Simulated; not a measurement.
Formation energy of the localised charge states of Al interstitial started as a split pair with Si in 3C silicon carbide (start: split with Si; 64-site cell, 2×2×2 shifted sampling) against the Fermi level, C-rich (Δμ(Al) = -0.16 eV, bounded by Al4C3 (R-3m); only phases computed here count, gases as isolated molecules at 0 K). All values below come from PBE, PAW (plane waves to 420 eV).

Charges with a result: +3, +2, +1, 0. Others weren't obtained, and one of them could lie lower, also by skipping a charge.

Cell and caveats: 64-site cell; 2×2×2 shifted k-points; host gap 1.37 eV; charged states image-corrected; corrections reach 2.4 eV, so highly charged states may be off by several tenths; flagged in the runs: a strain field that reaches the edge of the cell.

Left out: charge +1 (carrier in host band states); charge 0 (carrier in host band states).

```csv
E_F − E_VBM (eV),q = +3,q = +2
0.00,5.05,6.16
0.17,5.56,6.51
0.34,6.08,6.85
0.51,6.59,7.19
0.69,7.11,7.54
0.86,7.62,7.88
1.03,8.14,8.22
1.20,8.65,8.56
1.37,9.17,8.91
```

Crossings of the lowest lines: (+3/+2) at 1.11 eV.
